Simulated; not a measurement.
# Response to strain in BeTe

The parent structure is BeTe in the zinc blende structure (space group F-43m, No. 216; a = 5.6043 Å). Axes: x, y, z lie along the cube axes.

Strains are applied to the cell and any free atomic positions relax; under biaxial strain the out-of-plane vector relaxes too.

Calculations: DFT with PBEsol, PAW potentials and a 420 eV plane-wave cutoff, spin-orbit coupling left out.

Candidates:
(a) biaxial strain −2.08 %, plane normal [111], relaxed out of plane
(b) biaxial strain +1.25 %, plane normal [111], relaxed out of plane
(c) biaxial strain −0.42 %, plane normal [111], relaxed out of plane
(d) biaxial strain −0.83 %, plane normal [111], relaxed out of plane

Notes on the quantities. energy relative to the base: free energy F.

### Question
Order them by energy relative to the base, lowest first.

### Answer
(c) biaxial strain −0.42 %, plane normal [111], relaxed out of plane (+0.4 meV/atom), (d) biaxial strain −0.83 %, plane normal [111], relaxed out of plane (+1.4 meV/atom), (b) biaxial strain +1.25 %, plane normal [111], relaxed out of plane (+3.0 meV/atom), (a) biaxial strain −2.08 %, plane normal [111], relaxed out of plane (+9.0 meV/atom)

Stability against distortions was not tested.
